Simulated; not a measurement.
Input:

End structure of Cl on the 1x1 (101) (indexed on the two-atom tetragonal cell) surface of TiAl (cut with top plane Al + Ti), one in a 2x1 cell, started at the site 'top Al':

```
CELL_PARAMETERS angstrom
      5.65099     0.00000     0.00000
      0.00000     4.95231     0.00000
      0.00000     0.00000    26.00000
ATOMIC_POSITIONS crystal
  Al 0.00000 0.66085 0.36361
  Al 0.50000 0.66085 0.36361
  Ti 0.25000 0.16285 0.36891
  Ti 0.75000 0.16285 0.36891
  Al 0.00000 0.34787 0.45491
  Al 0.50000 0.34787 0.45491
  Ti 0.25000 0.84801 0.45596
  Ti 0.75000 0.84801 0.45596
  Al 0.00000 0.02814 0.54418
  Al 0.50000 0.02392 0.54528
  Ti 0.24984 0.52655 0.54485
  Ti 0.75016 0.52655 0.54485
  Al 0.00000 0.72039 0.63238
  Al 0.50000 0.71275 0.63508
  Ti 0.25052 0.19871 0.63247
  Ti 0.74948 0.19871 0.63247
  Cl 0.00000 0.36776 0.70417
```

Model: 17-atom slab, 7.1 Å thick at the start under the adsorbate (thin: gaps and levels are the slab's own), 5x6x1 mesh, Fermi-Dirac 0.1 eV, dipole correction, single point; on the structure that PBE left under its start's symmetry; no spin, no spin-orbit, no U, no dispersion correction. At the end it is bonded to Al + 2 Ti. In PBE it is, or lies within 0.03 eV of, the lowest of the starts that converged; the order may differ at this level.

A negative adsorption energy means that the adsorbate is more stable on the surface than in its reference.

Q: Estimate the work function of the top face that r2SCAN, at the PBE geometry returns for this input.

A: 4.44 eV

Q: What is the computed adsorption energy against ½ Cl2(g) at the same level (r2SCAN, at the PBE geometry)?

A: -3.34 eV

Q: What change of the step from the bottom to the top vacuum level, against the clean slab does r2SCAN, at the PBE geometry give?

A: 0.076 eV

Q: Give the change of the work function at the level r2SCAN, at the PBE geometry.

A: 0.068 eV
